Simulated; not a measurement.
## Step by step: energy of one form of H3C4 over another

Subject: the energy of one form of H3C4 over another. Both forms are molecular crystals of pentalene, C8H6, with four molecules in the cell, so they differ only in packing. The value is E(A) − E(B), in meV per atom.

A: H3C4 (Pna2₁), 56 atoms in the cell; this is a structure built by hand that this text hasn't matched to a measured one. Conventional cell: a = 10.8099 Å, b = 5.5854 Å, c = 9.0601 Å, α = β = γ = 90.00°.

B: H3C4 (P2₁/c), 56 atoms in the cell; this is a structure built by hand that this text hasn't matched to a measured one. Lattice vectors of the 56-atom cell: (10.413, 0, −0.305), (0, 8.062, 0) and (−2.652, 0, 6.687) Å.

Method: PAW, neutral cells at 0 K with nuclei at rest, on structures from PBE+D3(BJ). The program runs with its default PAW set. Other levels take these structures. The lattices are those relaxed with PBE+D3(BJ), so at other levels the solids can be strained, which adds to the spread. Larger cells are relaxed from a start prepared with the learned potential CHGNet, on a coarser mesh till forces fall under 0.03 eV/Å, which some starts already meet.

Total energies of the cells in eV, at zero smearing width. They compare only within one column; the weights balance every element. RPBE is run without a dispersion correction, so it lacks much of the attraction between molecules and isn't a sound guide to the order of such forms.

```
cell             atoms  weight    r2SCAN+D4         RPBE
---------------  -----  ------  -----------  -----------
A: H3C4 (Pna2₁)     56      +1  -8426.66917  -8445.94977
B: H3C4 (P2₁/c)     56      −1  -8426.73366  -8446.03862
```

r2SCAN+D4: (-8426.66917) − (-8426.73366) = 0.064 eV; dividing by 56 atoms gives 1 meV/atom.

RPBE: (-8445.94977) − (-8446.03862) = 0.089 eV; dividing by 56 atoms gives 2 meV/atom.
